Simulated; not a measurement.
Output of an unnamed-code run (abridged):

```
WARN basis.ecutwfc = 420 eV, the default
WARN dft: RAYON_NUM_THREADS=1 ignored (pool sized by the plan → 1); use --threads N
Pseudopotentials: kind: paw
Pseudopotential: In, paw, valence charge 13
Pseudopotential: Ag, paw, valence charge 19
Crystal: 6 atoms, lattice volume = 134.367 Å³
Basis set: ecut = 420 eV, 2605 PW (Γ)
Bands: 54, of which v1, the nominal top of the filled ones, is band 45 counted from 1 (44 counted from 0)
Symmetry: 16 space group operations
Space group: I4/mcm (ITA 140), of the structure as read, at distance tolerance 5.1e-5 Å
k-points: 18 of 125
PAW frozen core: In, regenerated for the run's functional, and the local potential with it
PAW frozen core: Ag, regenerated for the run's functional, and the local potential with it
Initial density: superposition of atomic densities (chi_scale 0.1, normalization cell, long waves kept (reshape's long-wave potential 0.00 eV rms))
Initial wavefunctions: pseudopotential atomic-orbital guess
Eigensolver: davidson
Functional: x = slater, c = lda
SCF iter   1: F=—  HF=-36748.156903 eV  |F-HF|=—  |Δ(HF+E_count)|=         —  Δρ=8.48e-2  dr2=1.33e1  ethr=3.10e-3  ⟨swp⟩=6.7  Hψ=3529  notcnv=0
all-band conjugate gradients solve this SCF's bands
preconditioner: auto → Kerker (q_TF=auto, 2.552 Å⁻¹)
SCF iter   2: F=—  HF=-36746.212385 eV  |F-HF|=—  |Δ(HF+E_count)|=    1.94e0  Δρ=3.49e-2  dr2=2.89e0  ethr=3.10e-3  ⟨swp⟩=2.0  Hψ=1560  notcnv=0  defer=23
SCF iter   3: F=—  HF=-36745.645977 eV  |F-HF|=—  |Δ(HF+E_count)|=   5.66e-1  Δρ=9.87e-3  dr2=3.44e-1  ethr=3.10e-3  ⟨swp⟩=2.1  Hψ=1305  notcnv=0  defer=24
SCF iter   4: F=—  HF=-36745.572310 eV  |F-HF|=—  |Δ(HF+E_count)|=   7.37e-2  Δρ=2.51e-3  dr2=1.64e-2  ethr=3.82e-4  ⟨swp⟩=2.2  Hψ=1379  notcnv=0  defer=25
SCF iter   5: F=—  HF=-36745.567408 eV  |F-HF|=—  |Δ(HF+E_count)|=   4.90e-3  Δρ=6.05e-4  dr2=8.85e-4  ethr=1.82e-5  ⟨swp⟩=2.1  Hψ=1357  notcnv=0  defer=25
SCF iter   6: F=—  HF=-36745.567244 eV  |F-HF|=—  |Δ(HF+E_count)|=   1.64e-4  Δρ=2.01e-4  dr2=8.24e-5  ethr=9.84e-7  ⟨swp⟩=2.1  Hψ=1472  notcnv=0  defer=25
SCF iter   7: F=—  HF=-36745.567208 eV  |F-HF|=—  |Δ(HF+E_count)|=   3.53e-5  Δρ=4.24e-5  dr2=3.75e-6  ethr=9.15e-8  ⟨swp⟩=2.0  Hψ=1615  notcnv=0  defer=25
SCF iter   8: F=—  HF=-36745.567208 eV  |F-HF|=—  |Δ(HF+E_count)|=   4.10e-7  Δρ=9.58e-6  dr2=1.74e-7  ethr=4.16e-9  ⟨swp⟩=2.0  Hψ=1223  notcnv=0  defer=25
SCF iter   9: F=-36745.567208 eV  HF=-36745.567208 eV  |F-HF|=4.21e-9  |Δ(HF+E_count)|=   1.33e-8  Δρ=1.96e-6  dr2=7.73e-9  ethr=1.11e-10  ⟨swp⟩=9.3  Hψ=3779  notcnv=0
SCF 1 converged in 9 iterations: F = -36745.567208 eV  dr2 = 7.73e-9
SCF converged after 9 iterations
Free energy (F): -36745.567208 eV
Harris-Foulkes:  -36745.567208 eV  (|F-HF|=4.21e-9)
Internal energy: -36745.474907 eV  (E = F + TS)
E sigma→0 (E₀):  -36745.521057 eV
Entropy (-TS):   -0.092301 eV (-15.384 meV/atom)
Fermi energy:    12.030363 eV
--- Per-component energies (eV) ---
  E_band       = -675.082586
  E_kinetic    = 1807.191022
  E_local      = -9572.288649  (includes V_loc(G=0)·N_el)
  E_nonlocal   = 1395.547743
  E_hartree    = 4282.495932
  E_xc         = -887.608259
  E_vxc        = -768.174082  (∫ρ·V_xc dr)
  E_paw        = -23914.246905  (= ΣΔE_a)
  E_vpaw       = -2102.347640  (= ΣTr[D̂ρ^β])
  E_aug_tail   = 0.001041  (compensation charges beyond the density's cutoff)
  E_ewald      = -9859.154586
  E_core_change = 2.587754  (= ΣΔE_core)
  E_smearing   = -0.092301  (= −TS)
  E_closure    = -0.000000  (closes the sum)
  Σ components = -36745.567208   (vs F -36745.567208, Δ=0.00e0)
--- Forces (eV/Å), atoms counted from 1 ---
  atom   1  In     0.01062805    -0.01062805     0.00000000
  atom   2  In    -0.01062805     0.01062805     0.00000000
  atom   3  In     0.01062805     0.01062805     0.00000000
  atom   4  In    -0.01062805    -0.01062805     0.00000000
  atom   5  Ag     0.00000000     0.00000000     0.00000000
  atom   6  Ag    -0.00000000     0.00000000     0.00000000
  max |Σ_I F_I| component: 4.16e-17 eV/Å
--- Stress (GPa, compression-positive) ---
       -4.501757       0.000000       0.000000
        0.000000      -4.501757       0.000000
        0.000000      -0.000000      -2.949817
  P = ⅓ Tr σ = -3.9844 GPa (-39.844 kbar)
  The stress holds the Pulay correction. Without it, at fixed plane waves, as pw.x and ABINIT print it: P = -4.0112 GPa
--- Band table (eV; the first three rows and the last of 18) ---
  k-point 0: bands = ["-80.2552", "-80.2456", "-43.8298", "-43.7847", "-43.7847", "-43.7730", "-43.7730", "-43.6997", "-2.3780", "-2.3513", "-2.3214", "-2.3214", "-2.3175", "-2.2921", "-2.2618", "-2.2276", "-2.2276", "-2.2154", "-2.1647", "-2.1647", [...]
  k-point 1: bands = ["-80.2552", "-80.2456", "-43.8299", "-43.7847", "-43.7847", "-43.7730", "-43.7730", "-43.6997", "-2.3990", "-2.3596", "-2.3384", "-2.3272", "-2.3040", "-2.2927", "-2.2426", "-2.2357", "-2.2197", "-2.2037", "-2.1879", "-2.1621", [...]
  k-point 2: bands = ["-80.2552", "-80.2456", "-43.8299", "-43.7848", "-43.7847", "-43.7730", "-43.7730", "-43.6997", "-2.4187", "-2.3806", "-2.3434", "-2.3259", "-2.3141", "-2.2867", "-2.2634", "-2.2247", "-2.2149", "-2.1992", "-2.1759", "-2.1560", [...]
  k-point 17: bands = ["-80.2552", "-80.2456", "-43.8299", "-43.7848", "-43.7848", "-43.7730", "-43.7730", "-43.6997", "-2.4149", "-2.4144", "-2.3966", "-2.2843", "-2.2827", "-2.2629", "-2.2620", "-2.2558", "-2.2308", "-2.2210", "-2.2141", [...]
```

The structure:

```
CELL_PARAMETERS angstrom
     -3.47150     3.47150     2.78740
      3.47150    -3.47150     2.78740
      3.47150     3.47150    -2.78740
ATOMIC_POSITIONS crystal
  In 0.34544 0.15456 0.50000
  In 0.65456 0.84544 0.50000
  In 0.15456 0.65456 0.80912
  In 0.84544 0.34544 0.19088
  Ag 0.75000 0.75000 0.00000
  Ag 0.25000 0.25000 0.00000
```

Write an input that gives this output.

Other spellings and defaults could give the same log, and not every line can be read from it. The input that was run (DFT, LDA (PW92), plane waves, PAW files made with PBE):

Unnamed-code input:
```yaml
crystal:
  lattice:
    - [-3.471500, 3.471500, 2.787400]
    - [3.471500, -3.471500, 2.787400]
    - [3.471500, 3.471500, -2.787400]
  atoms:
    - { symbol: In, position: [0.345440, 0.154560, 0.500000] }
    - { symbol: In, position: [0.654560, 0.845440, 0.500000] }
    - { symbol: In, position: [0.154560, 0.654560, 0.809120] }
    - { symbol: In, position: [0.845440, 0.345440, 0.190880] }
    - { symbol: Ag, position: [0.750000, 0.750000, 0.000000] }
    - { symbol: Ag, position: [0.250000, 0.250000, 0.000000] }
kpoints:
  mp_grid:
    grid: [5, 5, 5]
hamiltonian:
  xc: lda
  pseudopotentials:
    paw: { folder: ./paw }
    kind: paw
scf:
  occupations:
    method: fermi_dirac
    width: 0.0073 Ry
output:
  forces: true
  eigenvalues: true
  stress: true
```

The starting cell comes from a database of computed structures (which also holds hypothetical and non-ambient phases and stackings), without a prior relaxation at this level. With a pressure of about -4 GPa the cell is away from its equilibrium volume at this level. The unnamed code's pressure includes its estimate of the finite-basis (Pulay) stress.

The unnamed code is a program for electronic structure.
